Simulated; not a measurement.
Results of PBE-D3(BJ) (plane waves, PAW) for AlB2-type AlB2.

Run with plane-wave cutoff 520 eV, 24×24×18 k mesh (along the axes of the cell as run), Fermi–Dirac smearing 0.05 eV, scalar-relativistic PAW data made under PBE.

Results at a series of volumes:

| V (Å³/atom) | E − E_lowest (meV/atom) | P (GPa) |
|---|---|---|
| 7.987 | 8.38 | 8.33 |
| 8.154 | 2.03 | 3.97 |
| 8.320 | 0.00 | 0.00 |
| 8.487 | 1.90 | -3.61 |
| 8.653 | 7.38 | -6.87 |

Question: Estimate the bulk modulus and its pressure derivative from these points.

Answer: V0 = 8.320 Å³/atom, B0 = 189 GPa, B′ = 3.8 (fit to the energies at full precision).

Shape and atoms are relaxed at each volume.

Measured, for comparison: bulk modulus 170 ± 1 GPa (300 K, no zero-point or thermal correction, Al-deficient sample, Al0.89B2; as tabulated in Loa et al. (2002), arXiv:cond-mat/0206051). Computed (rounded) less measured: bulk modulus +11 %.

Note: the bulk modulus comes from volumes at which shape and atoms were relaxed.

Computing time: very roughly 4 core-minutes.

The program is a code for electronic structure.
